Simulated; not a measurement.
# A computed series for MoSi2: response to strain

The reference is MoSi$_{2}$ (space group I4/mmm, No. 139; a = 3.2169 Å, c = 7.8748 Å; relaxed with 0.1 eV smearing). Axes: x, y, z lie along a, b, c of the conventional cell.

Strains are applied to the cell and any free atomic positions relax; under stress the whole cell relaxes.

The values are results of PBE (PAW; 420 eV plane waves; no SOC), earlier PAW set, not measurements.

Candidates:
(a) uniaxial strain ε_zz = +2.72 %
(b) uniaxial strain ε_yy = +0.90 %
(c) uniaxial stress, 1 GPa tension along x

Notes on the quantities. energy relative to the base: free energy F.

Question: Order them by energy relative to the base, highest first.

Answer: (a) uniaxial strain ε_zz = +2.72 % (+14 meV/atom), (b) uniaxial strain ε_yy = +0.90 % (+1.3 meV/atom), (c) uniaxial stress, 1 GPa tension along x (+0.1 meV/atom)

Stability under load was not tested beyond the relaxation. The final runs are not spin-polarised.
